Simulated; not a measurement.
HfS2 monolayer (HfS2 octahedral (1T)), space group P-3m1.

The geometry comes from a PBE+D3(BJ) relaxation.

```
CELL_PARAMETERS angstrom
      3.61773     0.00000     0.00000
     -1.80887     3.13305     0.00000
      0.00000     0.00000    20.90000
ATOMIC_POSITIONS crystal
  S  0.66667 0.33333 0.43035
  Hf 0.00000 0.00000 0.50000
  S  0.33333 0.66667 0.56965
```

Calculation: PBE+D3(BJ) with spin-orbit coupling (plane waves to 420 eV, PAW). PBE gaps are too small against experiment. Its k-point mesh 12×12×1, Fermi–Dirac width 0.01 eV.

Question: List the levels next to the gap at Γ of this cell's own (folded) zone, from the top of the valence band (the table ends after a fixed count of bands, which can cut a degenerate set).

Answer: 
| band | E − E_v (eV) |
|---|---|
| v8 | -2.665 |
| v7 | -2.665 |
| v6 | -1.002 |
| v5 | -1.002 |
| v4 | -0.134 |
| v3 | -0.134 |
| v2 | 0.000 |
| v1 | 0.000 |
| c1 | 1.966 |
| c2 | 1.966 |
| c3 | 1.999 |
| c4 | 1.999 |
| c5 | 2.745 |
| c6 | 2.745 |
| c7 | 5.241 |
| c8 | 5.241 |
